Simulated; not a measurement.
A 64-atom cell of Ca on the O site in rock-salt CaO, charge +2, off equilibrium (a step of a relaxation). Level of theory: PBE, PAW (plane waves to 420 eV). 2×2×2 shifted k-points, no spin polarisation. The relaxation began from the geometry relaxed at the charge before, with small random moves.

```
64
Lattice="9.662 0.000 0.000 0.000 9.662 0.000 0.000 0.000 9.662" Properties=species:S:1:pos:R:3 pbc="T T T"
Ca     0.046    -0.004    -0.106
Ca     0.007     2.525     2.427
Ca     2.542     0.006     2.371
Ca     2.435     2.434    -0.013
Ca    -1.033    -1.064     3.496
O      0.026     2.380     0.018
O      2.379     0.024    -0.008
O      2.380     2.399     2.426
Ca     0.245     0.281     5.210
Ca     0.022     2.514     7.293
Ca     2.506     0.021     7.296
Ca     2.478     2.483     4.824
O      0.031     0.035     7.325
O      0.058     2.436     4.849
O      2.481     0.052     4.838
O      2.420     2.415     7.234
Ca     0.021     4.787    -0.095
Ca     0.267     6.835     2.109
Ca     2.508     4.785     2.400
Ca     2.475     7.253    -0.061
O      0.033     4.748     2.381
O      0.060     7.268    -0.026
O      2.421     4.849     0.002
O      2.435     7.225     2.405
Ca     0.026     4.830     4.839
Ca     0.019     7.242     7.245
Ca     2.442     4.843     7.227
Ca     2.449     7.258     4.823
O      0.012     4.850     7.223
O      0.017     7.327     4.796
O      2.419     4.858     4.803
O      2.422     7.277     7.228
Ca     4.779     0.019    -0.100
Ca     4.782     2.516     2.396
Ca     6.839     0.262     2.166
Ca     7.251     2.475    -0.068
O      4.753     0.026     2.388
O      4.849     2.423    -0.006
O      7.255     0.010    -0.009
O      7.222     2.443     2.407
Ca     4.836     0.018     4.841
Ca     4.842     2.445     7.232
Ca     7.241     0.024     7.247
Ca     7.254     2.443     4.822
O      4.852     0.013     7.226
O      4.857     2.426     4.807
O      7.297    -0.019     4.777
O      7.278     2.419     7.223
Ca     4.850     4.849    -0.025
Ca     4.835     7.238     2.398
Ca     7.237     4.827     2.391
Ca     7.259     7.258    -0.035
O      4.859     4.855     2.409
O      4.850     7.274    -0.004
O      7.279     4.854    -0.008
O      7.325     7.330     2.375
Ca     4.807     4.814     4.838
Ca     4.811     7.247     7.267
Ca     7.242     4.812     7.272
Ca     7.053     7.059     5.017
O      4.843     4.842     7.236
O      4.820     7.254     4.825
O      7.253     4.828     4.829
O      7.259     7.254     7.251
```

Q: Which atoms (counted from 1) feel the largest forces, and how much energy is released by the end of this relaxation?

A: 
```csv
atom,Fx,Fy,Fz,size (eV/Å)
Ca3,-1.24,0.09,0.31,1.28
Ca35,1.19,-0.02,-0.15,1.20
Ca18,0.01,1.14,0.26,1.17
Ca2,0.09,-1.14,-0.22,1.16
Ca1,-0.27,0.22,0.99,1.05
O22,-0.10,-0.57,-0.61,0.84
```
Relaxation lowers the energy by 0.53 eV.
